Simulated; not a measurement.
Consider this model of amorphous Si48N60.

```xyz
108
Lattice="10.7491 0.0000 0.0000 0.0000 10.7491 0.0000 0.0000 0.0000 10.7491" Properties=species:S:1:pos:R:3 pbc="T T T"
Si     4.1046     4.9719    10.0802
Si     4.3927     2.4766     8.5380
Si     9.5555     0.7931     0.6850
Si     1.0574     7.3778     7.7569
Si     8.6586     7.7833     3.9728
Si     7.1079     0.8411     9.6837
Si     3.0158     9.0736     8.9681
Si     5.2728     1.0726     5.7909
Si     2.5613     8.9989     2.7663
Si     2.2158     5.0521     7.6760
Si     6.5326     8.8661     5.7961
Si     6.7996     5.6539     8.4275
Si     8.9364     6.5488    10.4938
Si     4.6502     0.3586     3.4700
Si     3.9785     6.2064     1.9418
Si     5.2551     9.0824    10.1275
Si     4.3792     7.1605     7.4101
Si     7.4458     5.5281     2.6027
Si     0.9756     2.1050     2.0645
Si     4.8282     4.7540     5.7278
Si     2.0889     0.8281     7.8338
Si     5.4044     2.7212     0.4387
Si     9.5025     9.1047     6.2994
Si     8.0584     0.7578     5.1616
Si     7.1111     1.1431     2.1556
Si     6.3440     8.8524     2.4191
Si     9.8553     4.7596     8.3448
Si     9.7401     0.1664     8.5808
Si     2.7514    10.5527     0.8955
Si     8.4860     3.0840     4.2457
Si     3.2434     9.5472     5.8498
Si     7.4261     8.7391     8.2636
Si     9.5302     8.7547     1.8766
Si     8.4793     2.8159     7.5138
Si     0.7894     7.8412     4.7207
Si    10.5064     3.9888     0.4553
Si     1.9045     5.0309     1.1381
Si     0.6475     2.6734     4.3538
Si    10.3734     5.3343     3.3479
Si     4.4211     7.5046     4.3923
Si    10.2817    10.5675     3.6626
Si     5.6846     3.3935     3.5813
Si     2.4034     5.2460     4.1126
Si     6.2781     6.4803     0.5472
Si     2.4947     2.5523    10.5046
Si     0.4608     9.0071    10.5917
Si     0.3605     2.1503     6.6158
Si     2.8692     3.4716     6.1665
N      2.9401     1.6560     9.1110
N      3.8416     5.9504     4.8566
N      1.3603     8.4454     9.1905
N      8.1986     8.2041     5.5440
N      4.5122     8.2962     6.0520
N      2.8276    10.0243     7.4750
N      0.2262     8.1409     6.3547
N     10.3139     8.5530     3.6038
N      5.7632     5.5028     9.9301
N      4.0783     0.0126     5.0753
N      0.3420     0.7039     7.6723
N      9.0014     9.4764     7.8921
N      9.5095    10.5446     5.2348
N      3.4146    10.4697     2.4774
N      0.2212     5.1647     1.7100
N      8.1575     1.4775     3.5278
N     10.0364     3.7686     4.0218
N      5.8342     8.1851     0.7808
N      2.8989     5.0075     2.5194
N      2.1551     8.9009     4.5457
N      0.6707     1.0917     3.5106
N      9.9183     7.9221     0.3990
N      3.6205     7.6560     2.8044
N      5.7705     2.0097     9.7156
N      2.6798     6.7400     7.4217
N      5.5692     5.8659     7.1046
N      3.9387     3.4451     0.2632
N      7.9952     8.4882     2.5506
N      6.6687    10.6707     5.7430
N      6.0541    10.5611     2.5390
N      9.6793     5.0155    10.0628
N      3.5974     4.2860     8.6026
N      2.1405     2.0070     6.6268
N      8.0399     4.4900     7.9611
N      6.6061     9.9214     9.3745
N      2.0611     3.6754     4.6715
N      7.8712     6.0405     0.9865
N      0.4921     5.7518     7.9633
N      8.3834     1.3676     8.5913
N      1.6002     9.2341     1.2302
N      7.2925     4.1190     3.5740
N      3.2065     6.0703     0.3306
N      1.4165     3.8905    10.6425
N      7.8103     0.9223     0.5585
N     10.1908     2.3622     1.0185
N      5.9379     8.2202     4.0531
N      7.8039     7.0701     9.0787
N      5.6819     5.7904     2.0783
N     10.1851     3.2447     7.6274
N      0.9266     6.2007     4.2091
N      5.0296     2.0800     7.0748
N      3.7246     9.9452    10.3344
N      2.0144     1.3318     0.8346
N     10.3037    10.5404    10.1874
N      6.0522     2.5596     1.9290
N      4.4810     8.0962     8.8668
N      9.7900    10.4350     2.0026
N      8.1594     2.3747     5.8559
N      5.2633     1.8623     4.2086
N      8.8552     6.1670     3.5128
```

Computed with PBE, scalar-relativistic without spin-orbit coupling (plane waves to 420 eV, PAW). The usual formal charges leave 12 electrons over, so the level spacing at the Fermi energy parts defect or band states and needn't be the band gap.

The cell was made by melting and quenching with the CHGNet potential and then relaxed with DFT. N atoms were pushed apart under 1.9 Å during the dynamics, to hinder bonds among them. The hot cell started wider than the set density and was brought back towards it in steps. It is the lowest in DFT energy of 2 quenches. It is a model cell: composition and starting density were chosen by hand, and all elements were melted together. No dispersion term was used. Its density started from a set value of 2.93 and ended at 2.93 g/cm³. Cooling (nominally 300 K/ps over its main leg) ran many orders faster than in experiment, which tends to leave more defects and strain. One small periodic cell is one sample of the glass; other quenches scatter about these values. The volume was held where the preparation left it, at a PBE pressure of -0.5 GPa (tension). Stress components on the final sampling reach 3.1 GPa.

Bonds are counted up to Si-Si 2.60 Å, Si-N 2.20 Å, N-N 1.70 Å. Two cations that share two anions don't count as bonded, nor two that share one unless they lie closer than Si-Si 2.38 Å.

### Question
Give the coordination numbers, mean bond lengths and angles.

### Answer

```json
{
 "Mean coordination of Si by anions": "3.77 (2 with 2, 7 with 3, 39 with 4); 6 close contacts or bonds to cations besides",
 "Mean coordination of N": "3.02 (1 with 2, 57 with 3, 2 with 4)",
 "Mean Si-N bond": "1.769 Å (spread 0.063 Å, 181 counted)",
 "Mean Si-Si bond": "2.334 Å (spread 0.041 Å, 3 counted)",
 "Bond angle at Si": "mean 109.2°, spread 13.2°",
 "Bond angle at N": "mean 117.7°, spread 16.6°"
}
```

### Question
Counting Si-Si bonds as well as Si-N bonds, which atoms depart from the most common coordination of their element?

### Answer
Si19 has 3 (N101 1.79 Å, N69 1.79 Å, N93 1.87 Å); Si20 has 3 (N50 1.78 Å, N74 1.92 Å, Si48 2.38 Å; Si42 at 2.68 Å just beyond); Si22 has 3 (N103 1.63 Å, N75 1.64 Å, N72 1.68 Å); Si32 has 3 (N60 1.78 Å, N83 1.82 Å, N95 1.90 Å; Si11 at 2.63 Å just beyond); Si42 has 3 (N107 1.71 Å, N89 1.76 Å, N103 1.89 Å; Si20 at 2.68 Å just beyond); N53 has 4 (Si17 1.78 Å, Si31 1.79 Å, Si40 1.84 Å, Si11 2.11 Å); N56 has 4 (Si35 1.80 Å, Si5 1.86 Å, Si33 1.91 Å, Si41 2.02 Å); N99 has 2 (Si2 1.64 Å, Si8 1.65 Å).
